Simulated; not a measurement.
A periodic model of amorphous Si$_{30}$N$_{42}$Ca$_{3}$:

```
CaN14Si10
1.0
    9.51056    -0.30502    -0.01269
   -0.30502     9.74994    -0.00903
   -0.01269    -0.00903     9.38192
Si N Ca
30 42 3
Cartesian
  6.73872   2.79340   0.47740
  0.38058   8.33618   4.04182
  4.36637   7.69832   1.31370
  4.67987   2.61017   2.74806
  2.13617   6.12069   0.24977
  5.81633   5.58612   9.13019
  5.62755   5.86875   6.12182
  3.14716   7.10706   4.25275
  0.80325   5.80144   2.60312
  8.92716   8.48493   6.94003
  8.41186   5.43271   4.79836
  9.12459   2.91692   9.06504
  1.76256   3.14883   1.74185
  3.56699   6.85275   7.23390
  8.80578   6.09859   9.20903
  0.70238   1.76063   6.47805
  7.35571   0.94621   7.40954
  7.07636   8.44241   0.14232
  8.17558   0.46321   4.66479
  5.25112   0.83891   5.15890
  4.16780   5.65526   2.55652
  2.33214   9.14810   6.10334
  8.58022   3.14422   2.82952
  0.03419   0.83150   2.03593
  6.06298   3.77269   4.47134
  2.36244   3.75051   8.23067
  0.43551   5.73779   7.20201
  6.69732   0.37495   2.21353
  5.18683   3.05907   7.30932
  2.32093   1.13687   3.93101
  7.25302   6.66800   0.22534
  0.89855   2.87961   7.81634
  0.70146   4.06251   2.82697
  5.15549   6.33490   7.74003
  8.50338   1.39765   3.17624
  0.92712   9.69384   2.98270
  2.98746   2.22906   2.65400
  2.88861   7.63891   0.52380
  8.10906   3.48145   1.22385
  2.39545   4.27623   0.55717
  4.84892   6.01671   1.05783
  3.52801   2.96111   7.39069
  1.42529   2.06397   4.99634
  1.80420   7.95400   4.92686
  7.71282   1.91218   8.74282
 -0.14059   7.30815   7.74346
  7.70016   4.02545   4.00205
  3.57843   0.36460   4.95428
  5.81734   3.85021   8.85648
  7.50595   9.04100   7.89722
  9.01837   4.59163   8.41919
  1.20018   0.10124   6.98848
  5.76609   1.34210   6.80867
  0.30079   5.27668   5.63902
  4.43556   7.38113   3.09582
  7.00494   6.31616   5.26859
  2.48221   5.87064   3.14582
  5.32717   2.24961   4.26893
  8.67747   8.68325   5.08635
  0.76031   1.97469   0.94796
  5.81426   1.83834   1.63437
  8.45668   1.32208   6.13468
  7.88948   9.30986   1.48046
  5.58068   8.88021   1.03312
  2.19646   5.68328   7.84524
  4.94099   4.30590   3.16967
  0.59364   6.42138   1.00377
  6.52957  -0.03481   4.09559
  5.74083   4.15064   6.09225
  3.25026   8.49088   7.31776
  9.18887   6.49243   3.48119
  3.96408   6.35275   5.57647
  2.58609  -0.03975   9.03485
  6.84989   7.44757   3.31141
  2.29211   4.16139   4.99961
```

Methods: PBE, scalar-relativistic without spin-orbit coupling; r2SCAN, scalar-relativistic without spin-orbit coupling; HSE06, scalar-relativistic without spin-orbit coupling. Neutral PBE cell, which sets geometry, pressure and energy: sampling: a 2×2×2 Γ-centred mesh; Fermi-Dirac width 0.02 eV; no spin polarisation. Exact exchange is cut at the faces of this 9 Å cell, which leaves hybrid gaps a finite-size error.

It comes from a melt-quench run on a machine-learned potential (CHGNet), relaxed afterwards by DFT. N atoms were pushed apart under 1.9 Å during the dynamics, to hinder bonds among them. The hot cell started wider than the set density and was brought back towards it in steps. It is the lowest in DFT energy of 2 quenches. It is a model cell: composition and starting density were chosen by hand, and all elements were melted together. No dispersion term was used. Its density started from a set value of 3.00 and ended at 2.96 g/cm³. The quench (nominally 300 K/ps over its main leg) was far faster than any real one, so the model tends to hold more defects than a real film. One small periodic cell is one sample of the glass; other quenches scatter about these values. Volume and shape were free in the relaxation.

### Question
Give the pressure and the spacing of the highest filled and lowest empty levels.

### Answer

- Pressure on a 2×2×2 Γ-centred mesh = 0.08 GPa
- Largest force and stress component on that mesh (the relaxation ran on the zone centre alone) = 0.06 eV/Å and 0.2 GPa
- Level gap on a 2×2×2 Γ-centred mesh (PBE) = 2.70 eV
- Level gap at the zone centre (PBE) = 2.75 eV
- Level gap at the zone centre (r2SCAN) = 3.19 eV
- Level gap at the zone centre (HSE06) = 4.07 eV
- Distance between the nearest levels spread over more than a fifth of the atoms or a third of the atoms of their main element (six at least) (PBE, zone centre) = 3.16 eV

### Question
At PBE and the zone centre, how localised are the states just below and above the Fermi level (participation number: the atoms over which a state spreads)?

### Answer
The highest filled state is spread over 8.1 atoms' worth, largest on N54, with weights by element (charge in smoothed Voronoi cells) N 0.89, Si 0.10, Ca 0.01. The lowest empty state is spread over 36.7 atoms' worth, largest on Si28, with weights by element (charge in smoothed Voronoi cells) N 0.50, Si 0.44, Ca 0.06.

At PBE the levels at the filled edge of the gap are localised (band-tail or defect states), and the nearest spread-out levels lie 3.2 eV apart at the zone centre.

Cut-offs for bonds: Si-Si 2.60 Å, Si-N 2.38 Å, Si-Ca 3.16 Å, N-N 1.70 Å, N-Ca 2.96 Å, Ca-Ca 3.87 Å. Two cations that share two anions don't count as bonded, nor two that share one unless they lie closer than Si-Si 2.38 Å, Si-Ca 3.07 Å, Ca-Ca 3.77 Å.

Added carriers, by PBE, scalar-relativistic without spin-orbit coupling on the zone centre alone. Charged cells keep the cell fixed and stand in a uniform background, with no image correction, at a width of 0.01 eV; where the count is odd the moment is locked at 1 μB, unless the neutral cell bore moments. Each starts from the undistorted neutral geometry alone. PBE's self-interaction favours spread-out carriers, so it can miss traps that a hybrid finds.

### Question
What happens at PBE when the cell takes an extra electron and the atoms relax?

### Answer
Relaxation lowers the charged cell by 0.22 eV. The largest moves are N68 0.37 Å, Ca73 0.32 Å, N42 0.27 Å, N53 0.27 Å. The level that holds the added charge spreads over 5.5 atoms' worth, most on Si20 (weight 0.38): a localised (trapped) carrier, which neighbours of that atom can share. Bond broken: Si20-N68. Si28-N35, already stretched close to the bond cut-off in the neutral cell, also passes it. Made neutral again at that geometry, the cell lies +1.21 eV from the neutral start.

### Question
What happens at PBE when the cell takes a hole and the atoms relax?

### Answer
Relaxation lowers the charged cell by 0.11 eV. The largest moves are N35 0.14 Å, N42 0.12 Å, Si28 0.10 Å, Ca75 0.09 Å. The level that was emptied spreads over 10.7 atoms' worth, most on N54 (weight 0.20): a partly localised carrier. No normal bond breaks: only Si28-N35, already stretched close to the bond cut-off in the neutral cell, passes it. Made neutral again at that geometry, the cell lies +0.15 eV from the neutral start.
